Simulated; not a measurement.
How the cohesive energy of TiP (model structure, started from the WC type, P-6m2, No. 187, 2 atoms in the cell) moves with the method

No measured value is used here.

```csv
level (code),value (eV/atom),cell (Å³/atom)
LDA,6.52,14.88
PBE,5.38,15.79
PBEsol,5.93,15.24
PBE-D3(BJ),5.94,15.09
r²SCAN,5.10,15.79
r²SCAN+rVV10,5.31,15.67
```

LDA, PBE, PBEsol, PBE-D3(BJ), r²SCAN, r²SCAN+rVV10: the crystal's run has no spin polarisation, so it can have missed a magnetic state. The free atoms are spin-polarised. The Ti atom ended with about 4 μB under PBE, PBEsol and r²SCAN, and with fractional occupations and about 3.3 μB under LDA, whereas the real atom's ground state is 3d²4s² with 2 unpaired electrons. The cohesive energies rest on these atomic states. Each level is taken at its own relaxed cell. Cutoffs differ between the levels. The program's density-functional and Hartree–Fock values are scalar-relativistic unless marked +SOC, with PAW data made under PBE.

A model structure was made by putting elements into a prototype or built by hand; it is no filed structure, need not be a known phase, and can be a saddle point held by its symmetry.

The program is a first-principles code.
